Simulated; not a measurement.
# Unnamed-code run on BAsO4 (I-4, 6 atoms in the cell): self-consistent single point

Method of the run: HSE06, default PAW files made with PBE (plane waves; the unnamed code).

Input as run:

Unnamed-code input:
```yaml
crystal:
  lattice:
    - [-2.278052, 2.278052, 3.454635]
    - [2.278052, -2.278052, 3.454635]
    - [2.278052, 2.278052, -3.454635]
  atoms:
    - { symbol: B, position: [0.250000, 0.750000, 0.500000] }
    - { symbol: As, position: [0.000000, 0.000000, 0.000000] }
    - { symbol: O, position: [0.143920, 0.026630, 0.435590] }
    - { symbol: O, position: [0.973370, 0.408960, 0.117290] }
    - { symbol: O, position: [0.591040, 0.708330, 0.564410] }
    - { symbol: O, position: [0.291670, 0.856080, 0.882710] }
basis:
  ecutwfc: 420.0
kpoints:
  mp_grid:
    grid: [5, 5, 5]
hamiltonian:
  xc: hse06
  pseudopotentials:
    kind: paw
scf:
  occupations:
    method: fixed
output:
  forces: true
  eigenvalues: true
  stress: true
```

Output, abridged:

```
WARN output.stress: scf.convergence.dr2_threshold = 1e-7 eV (the SCF's general default) is looser than the 6e-10 eV advised for a printed stress (1e-10 eV for …
WARN output.stress: scf.exx.energy_threshold = 1e-6 eV is looser than the 6e-8 eV advised for a stress under a hybrid functional (1e-8 eV for each atom of the …
WARN dft: RAYON_NUM_THREADS=1 ignored (pool sized by the plan → 1); use --threads N
Pseudopotentials: kind: paw
Pseudopotential: B, paw, valence charge 3
Pseudopotential: As, paw, valence charge 15
Pseudopotential: O, paw, valence charge 6
davidson cushion auto → on  (no smearing: the cushion is to keep the highest requested band from converging to the state above it …
Crystal: 6 atoms, lattice volume = 71.712 Å³
Basis set: ecut = 420 eV, 1395 PW (Γ), exchange–correlation on 64×64×64 points (8 copies of the dense FFT grid, shifted against one another)
Bands: 27, of which v1, the nominal top of the filled ones, is band 21 counted from 1 (20 counted from 0)
Symmetry: 4 space group operations
Space group: I-4 (ITA 82), of the structure as read, at distance tolerance 4.2e-5 Å
k-points: 21 of 125 (time reversal used)
PAW frozen core: B, regenerated for the run's functional, and the local potential with it
PAW frozen core: As, regenerated for the run's functional, and the local potential with it
PAW frozen core: O, regenerated for the run's functional, and the local potential with it
Initial density: superposition of atomic densities (neutral atoms: chi_scale 0, normalization atom), corrected by the library's trained network
Initial wavefunctions: pseudopotential atomic-orbital guess
Eigensolver: davidson
Functional: x = pbe(κ = 0.804, μ = 0.2195149727645171), c = pbe(β = 0.06672455060314922), warm-up for x = pbe(κ = 0.804, μ = 0.2195149727645171) + 0.25 (exact − pbe) at short range (hse, ω = 0.20786987370883472 Å⁻¹), c = pbe(β = [...]
   [... inner SCF lines left out ...]
SCF 1 stopped early in 2 iterations: F = -7281.918168 eV  dr2 = 9.51e-5
Functional: x = pbe(κ = 0.804, μ = 0.2195149727645171) + 0.25 (exact − pbe) at short range (hse, ω = 0.20786987370883472 Å⁻¹), c = pbe(β = 0.06672455060314922); HSE06 as pw.x's `hse` composes it (authors' and Libxc's form: `xc: wpbeh`)
Exchange kernel: α = 0.2500, screened, ω = 0.2079 Å⁻¹, Wigner–Seitz truncation, v(0) = 1046.4743 eV·Å³, q-mesh 5×5×5, nearest image of the exchange supercell L = 22.78 Å, pair-density grid 20×20×20, without the augmentation charges, whose exchange [...]
SCF 2 stopped early in 6 iterations: F = -7282.434813 eV  dr2 = 4.42e-6
hybrid outer 1: dexx = +1.958e-2 eV, tail = 2.09e-4 eV
Exchange kernel: α = 0.2500, screened, ω = 0.2079 Å⁻¹, Wigner–Seitz truncation, v(0) = 1046.4743 eV·Å³, q-mesh 5×5×5, nearest image of the exchange supercell L = 22.78 Å, pair-density grid 20×20×20, without the augmentation charges, whose exchange [...]
SCF 3 converged in 4 iterations: F = -7282.435228 eV  dr2 = 1.81e-9
hybrid outer 2: dexx = +1.076e-6 eV, tail = 5.11e-8 eV, Δε = 2.89e-3 eV (about 9.37e-5 eV left of the loop's levels), ΔF = 1.11e-2 eV/Å (tail 1.57e-3)
Exchange kernel: α = 0.2500, screened, ω = 0.2079 Å⁻¹, Wigner–Seitz truncation, v(0) = 1046.4743 eV·Å³, q-mesh 5×5×5, nearest image of the exchange supercell L = 22.78 Å, pair-density grid 20×20×20, without the augmentation charges, whose exchange [...]
SCF 4 converged in 2 iterations: F = -7282.435229 eV  dr2 = 2.93e-10
hybrid outer 3: dexx = +6.917e-10 eV, tail = 7.68e-10 eV, Δε = 5.30e-5 eV (about 1.08e-5 eV left of the loop's levels), ΔF = 9.79e-5 eV/Å (tail 1.14e-4)
hybrid SCF converged: 3 outer / 12 inner (+2 warm-up), last move |dexx| = 6.92e-10 eV, tail = 7.68e-10 eV
Stability not checked (fock_operator)
Free energy (F): -7282.435229 eV
Frozen-core exchange: fock
Harris-Foulkes:  -7282.435229 eV  (|F-HF|=8.91e-11)
Internal energy: -7282.435229 eV  (E = F + TS)
E sigma→0 (E₀):  -7282.435229 eV
Fermi energy:    1.784228 eV
--- Per-component energies (eV) ---
  E_band       = -542.161644
  E_kinetic    = 853.858421
  E_local      = -4131.325996  (includes V_loc(G=0)·N_el)
  E_nonlocal   = -465.831309
  E_hartree    = 1857.750561
  E_xc         = -323.360231
  E_vxc        = -389.683085  (∫ρ·V_xc dr)
  E_exx        = -144.832219  (= α·E_x^exact, valence–valence)
  E_paw        = -2488.220469  (= ΣΔE_a)
  E_vpaw       = 164.974000  (= ΣTr[D̂ρ^β])
  E_aug_tail   = 0.009851  (compensation charges beyond the density's cutoff)
  E_ewald      = -2439.604397
  E_core_change = -0.879440  (= ΣΔE_core)
  E_smearing   = -0.000000  (= −TS)
  E_closure    = -0.000000  (closes the sum)
  Σ components = -7282.435229   (vs F -7282.435229, Δ=0.00e0)
--- Forces (eV/Å), atoms counted from 1 ---
  atom   1  B      0.00000000    -0.00000000     0.00000000
  atom   2  As    -0.00000000     0.00000000     0.00000000
  atom   3  O     -0.87095455    -0.34387528     0.17048162
  atom   4  O     -0.34387528     0.87095455    -0.17048162
  atom   5  O      0.87095455     0.34387528     0.17048162
  atom   6  O      0.34387528    -0.87095455    -0.17048162
  max |Σ_I F_I| component: 1.11e-16 eV/Å
--- Stress (GPa, compression-positive) ---
      -10.101507       0.000023       0.000000
       -0.000023     -10.101507      -0.000000
        0.000000      -0.000000      -8.448589
  P = ⅓ Tr σ = -9.5505 GPa (-95.505 kbar)
  The stress holds the Pulay correction. Without it, at fixed plane waves, as pw.x and ABINIT print it: P = -10.0778 GPa
--- Band table (eV; the first three rows and the last of 21) ---
  k-point 0: bands = ["-36.7246", "-36.7069", "-36.7069", "-36.6128", "-36.6065", "-19.8416", "-16.7766", "-16.7766", "-16.4157", "-9.0529", "-4.6033", "-4.6033", "-3.6545", "-1.3502", "-0.7347", "0.1178", "1.1629", "1.1629", "1.3046", "1.3046", [...]
  k-point 1: bands = ["-36.7245", "-36.7071", "-36.7068", "-36.6128", "-36.6064", "-19.6010", "-17.1494", "-16.7956", "-16.4991", "-8.6480", "-5.0584", "-4.2444", "-3.3640", "-1.5632", "-0.5078", "0.2720", "0.5994", "1.0508", "1.0691", "1.4023", [...]
  k-point 2: bands = ["-36.7245", "-36.7073", "-36.7066", "-36.6127", "-36.6063", "-18.9482", "-17.9875", "-16.7904", "-16.6767", "-7.8053", "-5.8000", "-3.5285", "-3.1737", "-1.6397", "-0.8301", "-0.1647", "0.2160", "1.0796", "1.3404", "1.5537", [...]
  k-point 20: bands = ["-36.7247", "-36.7066", "-36.7065", "-36.6128", "-36.6065", "-18.6406", "-18.2256", "-16.8859", "-16.8334", "-7.1923", "-5.3177", "-3.7126", "-3.4135", "-1.1708", "-0.8662", "-0.3190", "0.0166", "0.3505", "0.6023", "1.7171", [...]
```

The run converged, with 14 iterations in all over 4 SCF loops.

The starting cell comes from a database of computed structures (which also holds hypothetical and non-ambient phases and stackings), without a prior relaxation at this level. Its lattice was rescaled by a random factor within 2.5 % of one. With a pressure of about -10 GPa the cell is away from its equilibrium volume at this level. The unnamed code's pressure includes its estimate of the finite-basis (Pulay) stress. Without the estimate this run gives -10.08 GPa.

Cost on one core of a shared machine: roughly 2 min.
